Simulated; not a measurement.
A self-consistent single point of Ba₂HfS₄ (I4/mmm, 7 atoms in the cell) with the unnamed code.

Method of the run: LDA (PW92), default PAW files made with PBE (plane waves; the unnamed code).

```xyz
7
Lattice="-2.4736 2.4736 7.9265 2.4736 -2.4736 7.9265 2.4736 2.4736 -7.9265" Properties=species:S:1:pos:R:3 pbc="T T T"
Ba     0.0000     0.0000     5.6722
Ba     0.0000     0.0000    10.1808
Hf     0.0000     0.0000     0.0000
S      0.0000     2.4736     0.0000
S      2.4736     0.0000     0.0000
S      0.0000     0.0000    13.2950
S      0.0000     0.0000     2.5580
```

Reference input (self-consistent single point, DFT, LDA (PW92), plane waves, default PAW files made with PBE): basis.ecutwfc = 420 eV; kpoints.mp_grid.grid = 6 6 6; hamiltonian.xc = lda; hamiltonian.pseudopotentials = {kind: paw} (the program's default PAW files); scf.occupations.method = fixed. This run's input differs from it in these lines:

Unnamed-code input:
```diff
@@ -15,3 +15,3 @@
 basis:
-  ecutwfc: 420.0
+  ecutwfc: 170.0
 kpoints:
```

Output, abridged:

```
SCF iter   1: F=—  HF=-30510.670377 eV  |F-HF|=—  |Δ(HF+E_count)|=         —  Δρ=4.32e-2  dr2=1.89e0  ethr=1.77e-3  ⟨swp⟩=5.0  Hψ=4129  notcnv=0  defer=122
all-band conjugate gradients solve this SCF's bands
preconditioner: auto → Resta (q_TF=auto, 2.302 Å⁻¹)
SCF iter   2: F=—  HF=-30507.119967 eV  |F-HF|=—  |Δ(HF+E_count)|=    3.55e0  Δρ=1.43e-2  dr2=2.44e-1  ethr=1.77e-3  ⟨swp⟩=2.1  Hψ=2659  notcnv=0  defer=105
   [... lines left out ...]
SCF iter   5: F=—  HF=-30506.613273 eV  |F-HF|=—  |Δ(HF+E_count)|=   1.37e-3  Δρ=2.17e-4  dr2=1.54e-4  ethr=5.94e-6  ⟨swp⟩=2.4  Hψ=2295  notcnv=0  defer=144
SCF iter   6: F=—  HF=-30506.613245 eV  |F-HF|=—  |Δ(HF+E_count)|=   2.86e-5  Δρ=6.80e-5  dr2=1.48e-5  ethr=2.21e-7  ⟨swp⟩=2.0  Hψ=2242  notcnv=0  defer=124
SCF iter   7: F=—  HF=-30506.613247 eV  |F-HF|=—  |Δ(HF+E_count)|=   2.65e-6  Δρ=2.29e-5  dr2=1.59e-6  ethr=2.11e-8  ⟨swp⟩=2.0  Hψ=2310  notcnv=0  defer=74
SCF iter   8: F=-30506.613247 eV  HF=-30506.613247 eV  |F-HF|=1.42e-8  |Δ(HF+E_count)|=   3.61e-8  Δρ=5.69e-6  dr2=9.85e-8  ethr=1.43e-10  ⟨swp⟩=10.0  Hψ=6725  notcnv=0
SCF 1 converged in 8 iterations: F = -30506.613247 eV  dr2 = 9.85e-8
Free energy (F): -30506.613247 eV
Internal energy: -30506.613247 eV  (E = F + TS)
E sigma→0 (E₀):  -30506.613247 eV
Fermi energy:    7.184428 eV
--- Forces (eV/Å), atoms counted from 1 ---
  atom   1  Ba    -0.00000000    -0.00000000     0.11172737
  atom   2  Ba     0.00000000    -0.00000000    -0.11172737
  atom   3  Hf     0.00000000     0.00000000     0.00000000
  atom   4  S     -0.00000000     0.00000000    -0.00000000
  atom   5  S     -0.00000000     0.00000000    -0.00000000
  atom   6  S      0.00000000     0.00000000     0.39955738
  atom   7  S      0.00000000     0.00000000    -0.39955738
--- Stress (GPa, compression-positive) ---
       -5.510622       0.000000       0.000000
        0.000000      -5.510622       0.000000
        0.000000      -0.000000      -5.005222
  P = ⅓ Tr σ = -5.3422 GPa (-53.422 kbar)
  The stress holds the Pulay correction. Without it, at fixed plane waves, as pw.x and ABINIT print it: P = -70.4535 GPa
```

The run converged in 8 iterations. Against the reference run the free energy goes up by 3.06 eV/atom, the pressure goes from -4.01 to -5.34 GPa, the largest force goes from 0.092 to 0.400 eV/Å and the gap on the mesh goes from 0.734 to 0.636 eV.

The starting cell comes from a database of computed structures (which also holds hypothetical and non-ambient phases and stackings), without a prior relaxation at this level. Spin-orbit coupling is off. The unnamed code's pressure includes its estimate of the finite-basis (Pulay) stress. Without the estimate this run gives -70.45 GPa. The cutoff lies below the one recommended for these files.
